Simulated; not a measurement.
Consider the following.

```
CELL_PARAMETERS angstrom
      5.92677    -2.31969    -0.00181
      5.92677     2.31969    -0.00181
     -1.25284     0.00000     5.15450
ATOMIC_POSITIONS crystal
  V  0.61965 0.09727 0.75672
  V  0.38035 0.90273 0.24328
  V  0.90273 0.38035 0.74328
  V  0.09727 0.61965 0.25672
  O  0.33130 0.44815 0.51623
  O  0.66870 0.55185 0.48377
  O  0.55185 0.66870 0.98377
  O  0.44815 0.33130 0.01623
  O  0.13558 0.27258 0.13188
  O  0.86442 0.72742 0.86812
  O  0.72742 0.86442 0.36812
  O  0.27258 0.13558 0.63188
  O  0.88486 0.11514 0.75000
  O  0.11514 0.88486 0.25000
```

All values below come from PBEsol, rigid bands (plane waves, PAW, scalar-relativistic). How the cell was made: cell and atoms relaxed with PBEsol.

Q: What conductivity effective mass do dilute holes have at 300 K?

A: 2.6 (x), 1.64 (y), 3.7 (z) mₑ.

Q: What conductivity effective mass do dilute electrons have at 300 K?

A: 0.61 (x), 2.3 (y), 4.6 (z) mₑ.

Q: And the band gap?

A: 1.32 eV at this level; semilocal functionals usually fall short of the measured gap.

Rigid bands, one relaxation time for all states, no polarons. Spin-orbit coupling is left out; where it splits the top of the valence band it changes the hole mass and lowers the gap by about a third of the splitting.

Computed structure with no diffraction record at hand here (it may be known, metastable or hypothetical): V2O5 (C2/c). Treated as nonmagnetic, magnetic states not searched for: V2O5 (C2/c).
